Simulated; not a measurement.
MgO under a change: tensor shear ε_xy = +0.57 %

The reference is MgO in the rock salt structure (space group Fm-3m, No. 225; a = 4.1592 Å). Axes: x, y, z lie along the cube axes.

One thing is altered: tensor shear ε_xy = +0.57 % (engineering shear γ = 0.0114); the atoms relax in the strained cell.

Calculations: LDA, no spin-orbit coupling. Settings: 14×14×14 k-points, 0.05 eV Fermi–Dirac smearing.

* **Volume per atom**: 8.99 Å³ (base 8.99 Å³)
* **Shortest interatomic distance**: 2.080 Å (base 2.080 Å)
* **Energy relative to the base (free energy F)**: +0.6 meV/atom
* **Pressure (mean of the normal stresses, compression positive)**: 0.00 GPa (base -0.01 GPa)
* **Band gap**: 4.99 eV (an upper bound: an edge found on the path is not a true extremum; the changed cell) (base 5.03 eV)
* **Stress (xx, yy, zz, yz, xz, xy; compression positive)**: (0.01, 0.01, -0.02, 0.00, 0.00, -1.75) GPa

Final structure:

```yaml
crystal:
  lattice:
    - [0.01185, 2.07958, 2.07958]
    - [2.07958, 0.01185, 2.07958]
    - [2.09144, 2.09144, 0.00000]
  atoms:
    - { symbol: Mg, position: [0.00000, 0.00000, 0.00000] }
    - { symbol: O, position: [0.50000, 0.50000, 0.50000] }
```

Cost of the whole job for the changed cell (relaxation, final SCF and bands): very roughly 20 core-seconds.

Semilocal Kohn–Sham gaps tend to fall short of experiment. Stability against distortions was not tested.
